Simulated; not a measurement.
The band gap in a series of structures.

Cell A: SiC4 (Fd-3m), 10 atoms in the cell; this is a structure built by hand that this text hasn't matched to a measured one, k-point mesh 6×6×6 on the run's own vectors.
```xyz
10
Lattice="0.0000 5.6283 5.6283 5.6283 0.0000 5.6283 5.6283 5.6283 0.0000" Properties=species:S:1:pos:R:3 pbc="T T T"
Si     5.6283     5.6283     5.6283
Si     8.4425     8.4425     8.4425
C      6.6820     6.6820     6.6820
C      7.3888     7.3888     7.3888
C      4.5746     6.6820     4.5746
C      3.8679     7.3888     3.8679
C      4.5746     4.5746     6.6820
C      3.8679     3.8679     7.3888
C      6.6820     4.5746     4.5746
C      7.3888     3.8679     3.8679
```

Cell B: SiC4 (Pn-3m), 10 atoms in the cell; this is a structure built by hand that this text hasn't matched to a measured one, k-point mesh 6×6×6 on the run's own vectors.
```yaml
crystal:
  lattice:
    - [5.63472, 0.00000, 0.00000]
    - [0.00000, 5.63472, 0.00000]
    - [0.00000, 0.00000, 5.63472]
  atoms:
    - { symbol: Si, position: [0.50000, 0.50000, 0.50000] }
    - { symbol: Si, position: [0.00000, 0.00000, 0.00000] }
    - { symbol: C, position: [0.68727, 0.68727, 0.31273] }
    - { symbol: C, position: [0.81273, 0.81273, 0.18727] }
    - { symbol: C, position: [0.31273, 0.68727, 0.68727] }
    - { symbol: C, position: [0.18727, 0.81273, 0.81273] }
    - { symbol: C, position: [0.68727, 0.31273, 0.68727] }
    - { symbol: C, position: [0.81273, 0.18727, 0.81273] }
    - { symbol: C, position: [0.31273, 0.31273, 0.31273] }
    - { symbol: C, position: [0.18727, 0.18727, 0.18727] }
```

Plane-wave PAW calculations with the program, its default PAW set, cutoff 420 eV, 500 eV for r2SCAN. The structures are at rest with PBE; other levels are single points on them. HSE06 runs on coarser k-point meshes, its gaps mended by the PBE difference between the two meshes. Neutral cells; Fermi-Dirac smearing of at most 0.05 eV in the solids, energies taken to zero width. The lattices are those relaxed with PBE, so at other levels the solids can be strained, which adds to the spread. No structure search was made; lower ones may exist. A dispersion term ran beside these levels; it doesn't touch the electrons. Gaps are highest filled to lowest empty Kohn-Sham level on the run's k-point mesh, states of defects and surfaces included; edges off the mesh make the true gap smaller, and under 0.08 eV counts as none.

Q: Predict the band gap (eV) of each cell with HSE06.

A: 
```
cell  HSE06
----  -----
A      4.99
B      4.65
```

With HSE06 the value of A exceeds that of B by 0.34 eV.

Q: How do the other levels compare?

A: 
```tsv
system	PBE	r2SCAN
A	3.83 (direct)	4.15 (direct)
B	3.57 (indirect)	3.81 (indirect)
```

With PBE the value of A exceeds that of B by 0.26 eV. With r2SCAN the value of A exceeds that of B by 0.34 eV.
